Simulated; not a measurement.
Consider Na in the bcc (W type) structure (space group Im-3m, No. 229; a = 4.222 Å).

The other end (x = 1) is K in the bcc (W type) structure (space group Im-3m, No. 229): 76.31 Å³/atom, gap zero.

Calculations: r2SCAN, without spin-orbit coupling, earlier PAW set.

Base values:

The volume per atom comes out as 37.64 Å³.

Perturbation: a fraction x = 0.75 of the Na sites is given to K, ordered in a cell of 4 atoms (starting symmetry Fm-3m) and fully relaxed.

Tabulated Pauling electronegativity and covalent radius: Na 0.93, 1.66 Å; K 0.82, 2.03 Å.

Starting cell:

```
CELL_PARAMETERS angstrom
     -5.10817    -5.10817     0.00000
     -5.10817     0.00000    -5.10817
      0.00000    -5.10817    -5.10817
ATOMIC_POSITIONS crystal
  K  0.00000 0.00000 0.00000
  K  0.25000 0.25000 0.25000
  Na 0.50000 0.50000 0.50000
  K  0.75000 0.75000 0.75000
```

Question: Predict the new mixing energy.

Answer: The mixing energy is +0.02 eV/atom (to 0.01 eV only: unlike meshes or grids).

Question: What happens to the volume per atom?

Answer: The volume per atom goes up by 27.24 Å³ to 64.88 Å³.

These are small ordered cells, not random alloys; other orderings at the same x differ. Stability against distortions was not tested.
